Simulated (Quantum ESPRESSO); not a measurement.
Input and output of a self-consistent single point for CoSb3 (P1, 16 atoms in the cell) (Quantum ESPRESSO)

Computed with LDA (PZ), PSlibrary ultrasoft (LDA) pseudopotentials (plane waves; Quantum ESPRESSO).

Input as run:

```fortran
&control
   calculation = 'scf',
   prefix = 'cosb3',
   outdir = './out',
   pseudo_dir = './',
   tprnfor = .true.,
   tstress = .true.,
/
&system
   ibrav = 0,
   nat = 16,
   ntyp = 2,
   ecutwfc = 55,
   ecutrho = 330,
   occupations = 'smearing',
   smearing = 'cold',
   degauss = 0.0036749,
/
&electrons
   conv_thr = 1.0d-9,
   mixing_beta = 0.3,
/
ATOMIC_SPECIES
Co    58.9332  Co.pz-n-rrkjus_psl.1.0.0.UPF
Sb   121.7600  Sb.pz-n-rrkjus_psl.1.0.0.UPF
CELL_PARAMETERS angstrom
  -4.5265950000     4.5265950000     4.5265950000
   4.5265950000    -4.5265950000     4.5265950000
   4.5265950000     4.5265950000    -4.5265950000
ATOMIC_POSITIONS angstrom
Co    2.2803265504    2.3176800123   -2.2830787201
Co    2.3003431535    2.2584721497    2.2332861751
Co    2.2232099747   -2.2362103555    2.2386818764
Co   -2.3053903069    2.2182714595    2.2634197181
Sb   -1.5169298834    4.5442351407    3.0615036825
Sb    5.9837330901   -0.0623493195    1.4441467624
Sb    1.5344070667    4.5324071480    3.0534418168
Sb    3.0204248329    0.0030690314    1.4408332949
Sb    3.0436372121   -1.4927714459    4.6105180713
Sb    1.4455545335    6.0230918336    0.0101984185
Sb    3.1407055152    1.5339725136    4.5270114467
Sb    1.4392716196    3.0168080835    0.0131044925
Sb    4.5656866744    3.0734765263   -1.5309034822
Sb    0.0196092095    1.4347042853    6.0235490197
Sb    4.4773909123    3.1071181803    1.5335470137
Sb    0.0341848454    1.4141897567    3.0469144668
K_POINTS automatic
3 3 3  0 0 0
```

The program printed (abridged):

```
     file Co.pz-n-rrkjus_psl.1.0.0.UPF: wavefunction(s)  3D renormalized
     file Sb.pz-n-rrkjus_psl.1.0.0.UPF: wavefunction(s)  5S renormalized
     G-vector sticks info
     --------------------
     sticks:   dense  smooth     PW     G-vecs:    dense   smooth      PW
     Sum        5425    3601    977               253385   137681   19381

     bravais-lattice index     =            0
     lattice parameter (alat)  =      14.8160  a.u.
     unit-cell volume          =    2503.6379 (a.u.)^3
     number of atoms/cell      =           16
     number of atomic types    =            2
     number of electrons       =        96.00
     number of Kohn-Sham states=           58
     kinetic-energy cutoff     =      55.0000  Ry
     charge density cutoff     =     330.0000  Ry
     scf convergence threshold =      1.0E-09
     mixing beta               =       0.3000
     number of iterations used =            8  plain     mixing
     Exchange-correlation= LDA
                           (   1   1   0   0   0   0   0)

     crystal axes: (cart. coord. in units of alat)
               a(1) = (  -0.577350   0.577350   0.577350 )
               a(2) = (   0.577350  -0.577350   0.577350 )
               a(3) = (   0.577350   0.577350  -0.577350 )

     reciprocal axes: (cart. coord. in units 2 pi/alat)
               b(1) = (  0.000000  0.866025  0.866025 )
               b(2) = (  0.866025  0.000000  0.866025 )
               b(3) = (  0.866025  0.866025  0.000000 )

     ./Co.pz-n-rrkjus_psl.1.0.0.UPF
     Pseudo is Ultrasoft + core correction, Zval =  9.0
     Using radial grid of 1193 points,  6 beta functions with:
     Q(r) pseudized with 0 coefficients

     ./Sb.pz-n-rrkjus_psl.1.0.0.UPF
     Pseudo is Ultrasoft + core correction, Zval =  5.0
     Using radial grid of 1243 points,  6 beta functions with:
     Q(r) pseudized with 0 coefficients

     atomic species   valence    mass     pseudopotential
   [... lines left out ...]
        k(    2) = (   0.2886751   0.2886751   0.0000000), wk =   0.1481481
        k(    3) = (   0.5773503   0.2886751   0.2886751), wk =   0.1481481
        k(    4) = (  -0.0000000  -0.0000000   0.5773503), wk =   0.1481481
        k(    5) = (  -0.2886751   0.2886751   0.0000000), wk =   0.1481481
        k(    6) = (   0.0000000  -0.2886751   0.2886751), wk =   0.1481481
        k(    7) = (   0.0000000  -0.2886751  -0.2886751), wk =   0.1481481
        k(    8) = (  -0.2886751   0.0000000   0.2886751), wk =   0.1481481
        k(    9) = (  -0.2886751   0.0000000  -0.2886751), wk =   0.1481481
        k(   10) = (  -0.5773503  -0.2886751   0.2886751), wk =   0.1481481
        k(   11) = (  -0.5773503   0.2886751  -0.2886751), wk =   0.1481481
        k(   12) = (   0.5773503  -0.2886751  -0.2886751), wk =   0.1481481
        k(   13) = (   0.5773503   0.0000000   0.0000000), wk =   0.1481481
        k(   14) = (   0.0000000   0.5773503   0.0000000), wk =   0.1481481

     Dense  grid:   253385 G-vectors     FFT dimensions: (  90,  90,  90)

     Smooth grid:   137681 G-vectors     FFT dimensions: (  72,  72,  72)

     Initial potential from superposition of free atoms

     starting charge      95.9929, renormalised to      96.0000
     Self-consistent Calculation

     iteration #  1     ecut=    55.00 Ry     beta= 0.30
     Davidson diagonalization with overlap
     ethr =  1.00E-02,  avg # of iterations =  2.0

     total energy              =    -540.24273743 Ry
     estimated scf accuracy    <       9.67511175 Ry

     iteration #  2     ecut=    55.00 Ry     beta= 0.30
     Davidson diagonalization with overlap
     ethr =  1.00E-02,  avg # of iterations =  6.9

     total energy              =    -539.04705268 Ry
     estimated scf accuracy    <      69.10806306 Ry

     iteration #  3     ecut=    55.00 Ry     beta= 0.30
     Davidson diagonalization with overlap
     ethr =  1.00E-02,  avg # of iterations =  2.7

     WARNING: integrated charge=    95.99919311, expected=    96.00000000

     total energy              =    -543.80010945 Ry
     estimated scf accuracy    <       0.53505494 Ry

   [... 82 blocks of this kind left out ...]

     iteration # 86     ecut=    55.00 Ry     beta= 0.30
     Davidson diagonalization with overlap
     ethr =  1.58E-11,  avg # of iterations =  2.0
     Minimization algorithm failed to find Fermi energy: reverting to bisection
     Possible cause: smearing is larger than the electronic band-gap.

     total energy              =    -543.96333604 Ry
     estimated scf accuracy    <          5.5E-09 Ry

     iteration # 87     ecut=    55.00 Ry     beta= 0.30
     Davidson diagonalization with overlap
     ethr =  5.76E-12,  avg # of iterations =  2.0
     Minimization algorithm failed to find Fermi energy: reverting to bisection
     Possible cause: smearing is larger than the electronic band-gap.
     End of self-consistent calculation

          k = 0.0000 0.0000 0.0000 ( 17309 PWs)   bands (ev):

    -4.8402  -2.3990  -2.3281  -1.9419  -1.8655  -1.8575  -1.6400  -1.5764
    -1.5296  -1.0745  -0.9926  -0.9137   2.7832   3.0053   3.0337   3.9092
     3.9659   3.9894   4.0896   4.1512   4.2047   4.5141   4.9964   5.0159
     5.0542   5.8758   5.9159   5.9725   5.9897   6.0272   6.0281   6.0370
     6.0915   6.1352   6.1797   6.1850   6.4181   6.4321   6.4421   6.4614
     6.5437   6.5525   6.5944   6.6308   7.1126   7.1276   7.1933   7.8639
     7.9934   7.9957   8.0074   8.5213   8.5520   9.3775   9.4885   9.5143
     9.8729   9.9022

          k = 0.2887 0.2887 0.0000 ( 17244 PWs)   bands (ev):

    -4.4738  -3.3751  -2.6667  -2.2435  -2.1388  -2.0824  -1.6781  -1.4911
    -1.0579  -0.3614  -0.1027  -0.0335   2.5351   2.6936   3.2864   3.3104
     3.4643   3.5962   3.7591   4.3838   4.5463   4.7596   4.8109   4.9326
     5.1507   5.2676   5.4031   5.4429   5.4712   5.8728   5.9376   6.0248
     6.0848   6.1600   6.2406   6.3169   6.3666   6.4120   6.4709   6.6054
     6.7324   6.7578   6.8570   6.9126   6.9901   7.1361   7.1765   7.3936
     8.2091   8.5449   8.7629   8.8467   9.1534   9.3645   9.5531   9.8665
    10.0021  10.3790

   [... 12 blocks of this kind left out ...]

     the Fermi energy is     7.9095 ev

!    total energy              =    -543.96333604 Ry
     estimated scf accuracy    <          7.0E-10 Ry
     smearing contrib. (-TS)   =       0.00001948 Ry
     internal energy E=F+TS    =    -543.96335552 Ry

     The total energy is F=E-TS. E is the sum of the following terms:
     one-electron contribution =     -96.65055201 Ry
     hartree contribution      =     124.02359486 Ry
     xc contribution           =    -276.77409054 Ry
     ewald contribution        =    -294.56230783 Ry

     convergence has been achieved in  87 iterations

     Forces acting on atoms (cartesian axes, Ry/au):

     atom    1 type  1   force =    -0.00223718   -0.02846457    0.00754296
     atom    2 type  1   force =    -0.01831748    0.00138612    0.01856418
     atom    3 type  1   force =     0.02868391   -0.01062892    0.01029551
     atom    4 type  1   force =     0.00840658    0.01213666    0.01022712
     atom    5 type  2   force =     0.00090121   -0.00721701    0.00247263
     atom    6 type  2   force =     0.01019724    0.03006088   -0.00560982
     atom    7 type  2   force =    -0.00657993   -0.00236073    0.00627514
     atom    8 type  2   force =    -0.00522354   -0.00471447   -0.00208973
     atom    9 type  2   force =     0.00563312   -0.00581267   -0.02773619
     atom   10 type  2   force =     0.01017459    0.00175724   -0.00720103
     atom   11 type  2   force =    -0.01907150   -0.00039541   -0.00078282
     atom   12 type  2   force =    -0.00177857   -0.00146157   -0.00759766
     atom   13 type  2   force =    -0.01887279    0.00472681    0.00730428
     atom   14 type  2   force =    -0.00707545    0.01340421    0.00779057
     atom   15 type  2   force =     0.02540977   -0.01309507   -0.00787698
     atom   16 type  2   force =    -0.01024997    0.01067849   -0.01157815

     Total force =     0.086800     Total SCF correction =     0.000034

          total   stress  (Ry/bohr**3)                   (kbar)     P=      -40.91
  -0.00027206  -0.00000014  -0.00001669          -40.02       -0.02       -2.46
  -0.00000014  -0.00026459  -0.00001566           -0.02      -38.92       -2.30
  -0.00001669  -0.00001566  -0.00029769           -2.46       -2.30      -43.79

   JOB DONE.
```

The run converged in 87 iterations.

The starting cell comes from a database of computed structures (which also holds hypothetical and non-ambient phases and stackings), without a prior relaxation at this level. Its atoms were displaced at random from the sites of space group no. 204. Spin polarisation is off. With a pressure of about -4 GPa the cell is away from its equilibrium volume at this level.

Cost on one core of a shared machine: roughly 20 min.
